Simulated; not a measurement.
Given:

```xyz
2
Lattice="0.0000 2.3506 2.4094 2.3506 0.0000 2.4094 2.3506 2.3506 0.0000" Properties=species:S:1:pos:R:3 pbc="T T T"
Na     0.0000     0.0000     0.0000
F      2.3506     2.3506     2.4094
```

No spin polarisation.

Level of theory: DFT with PBE, PAW potentials and a 420 eV plane-wave cutoff, no spin-orbit coupling. Settings: 12×12×12 k-points, 0.05 eV Fermi–Dirac smearing.

### Question
Estimate the stress (xx, yy, zz, yz, xz, xy; compression positive).

### Answer
(-0.52, -0.52, -1.90, 0.00, 0.00, 0.00) GPa.

### Question
Estimate the band gap.

### Answer
5.96 eV.

The cells carry an imposed strain or load. Stability against distortions was not tested. The cell was made from NaF in the rock salt structure (space group Fm-3m, No. 225) by this change: uniaxial strain ε_zz = +2.50 %.
